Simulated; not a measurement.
ZnO: band gap against strain

ZnO (wurtzite, P6_3mc, 11.330 Å³/atom at rest, c along z) under a strain ε along a direction in the basal plane (axis x), the other axes held. LDA in a plane-wave DFT program (PAW, default set), 420 eV, 12×12×7 Γ-centred mesh, Fermi-Dirac smearing 0.05 eV; ions are relaxed within the symmetry of each cell. Gaps are the smallest over the k-mesh and a band path, without spin-orbit coupling; in all rows the valence edge lies at Γ and the conduction edge at Γ.

Here s stands for strain and Eg for gap.

| strain (%) | gap (eV) |
|---|---|
| -3.00 | ? |
| -1.80 | 0.795 |
| -1.20 | 0.797 |
| -0.60 | 0.799 |
| 0.00 | 0.801 |

Fit Eg against s with a straight line, and predict the withheld value at s = -3.00.

Means: s -0.90000, Eg 0.7980. About the means, the sum of products is 0.0060000 and the sum of squares of s is 1.8000; the slope is their ratio. Least squares gives Eg = 0.8010 + 0.00333·s. Residuals (row less fit): 0.0000, 0.0000, 0.0000, 0.0000; standard error 0.0000 (degrees of freedom: 2). Over these rows the gap moves by 0.33 ± 0.02 eV per unit strain. At the withheld row, Eg = 0.8010 + 0.00333 × (-3.0) = 0.7910 eV. The calculation gives 0.793 eV, 0.0020 eV above the prediction (25.0 % of the range of Eg in the table). The row lies outside the fitted rows, so this is an extrapolation. The fitted rows scatter only by rounding.

Rows are the converged runs of the series near zero and its far end; series whose fitted rows scatter by over a few per cent of the range, as at a crossing or softening among them, aren't shown in this form. Most that stay on the fit to the last digits aren't either.
